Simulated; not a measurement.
# A computed series for GaCuSe2: response to strain

Start from GaCuSe2 in the chalcopyrite structure (space group I-42d, No. 122; a = 5.608 Å, c = 11.098 Å). Axes: x, y, z lie along a, b, c of the conventional cell.

Strains are applied to the cell and any free atomic positions relax; under biaxial strain the out-of-plane vector relaxes too.

Calculations: r2SCAN (PAW; 500 eV plane waves; spin-orbit coupling left out).

Notes on the quantities. energy relative to the base: free energy F; pressure: mean of the normal stresses, compression positive.

| change | energy relative to the base | band gap | pressure |
|---|---|---|---|
| base | 0 meV/atom | 0.57 eV | 0.00 GPa |
| biaxial strain −0.62 %, plane normal [001], relaxed out of plane | +0.4 meV/atom | 0.59 eV | 0.36 GPa |
| biaxial strain +2.13 %, plane normal [001], relaxed out of plane | +5.1 meV/atom | 0.48 eV | -1.14 GPa |
| isotropic strain −4.67 % | +112 meV/atom | 1.29 eV | 14.09 GPa |
| isotropic strain −3.63 % | +65 meV/atom | 1.11 eV | 10.08 GPa |
| uniaxial strain ε_xx = −5.24 % | ? | 0.78 eV | 4.20 GPa |
| uniaxial strain ε_yy = −0.81 % | +0.4 meV/atom | ? | 0.57 GPa |
| uniaxial strain ε_zz = −3.32 % | +7.5 meV/atom | 0.71 eV | 2.53 GPa |
| tensor shear ε_xy = −3.86 % | +18 meV/atom | 0.51 eV | 0.09 GPa |

Question: What belongs in the blanks?

Answer: 
- uniaxial strain ε_xx = −5.24 %, energy relative to the base: +19 meV/atom
- uniaxial strain ε_yy = −0.81 %, band gap: 0.60 eV

Whether these cells are dynamically stable was not tested. All final runs are without spin polarisation.
